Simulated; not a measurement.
System: CsCl-type FeRh (model structure). Method: PBEsol (PAW).

Settings: plane-wave cutoff 500 eV, 16×16×16 k mesh, Fermi–Dirac smearing 0.1 eV, ferromagnetic start, spin-polarised with parallel moments, scalar-relativistic PAW data made under PBE.

Cell (relaxed at this level):

```xyz
4
Lattice="0.0000 2.9651 2.9651 2.9651 0.0000 2.9651 2.9651 2.9651 0.0000" Properties=species:S:1:pos:R:3 pbc="T T T"
Fe     0.0000     0.0000     0.0000
Fe     2.9651     2.9651     2.9651
Rh     1.4826     1.4826     1.4826
Rh     4.4477     4.4477     4.4477
```

Task: Give the computed magnetic moment (largest site, within a sphere).

Result: 
* **magnetic moment (largest site, within a sphere)**: 3.14 μB

The run finds no gap.

Note: the magnetic order was assumed, not searched for or taken from measurement; the cell keeps the symmetry of its start, so it can be a saddle point.

Moments are spin moments.

Computed values are for the static lattice.

Computing time: about 4 core-minutes (a rough figure).

A model structure was made by putting elements into a prototype or built by hand; it is no filed structure, need not be a known phase, and can be a saddle point held by its symmetry.
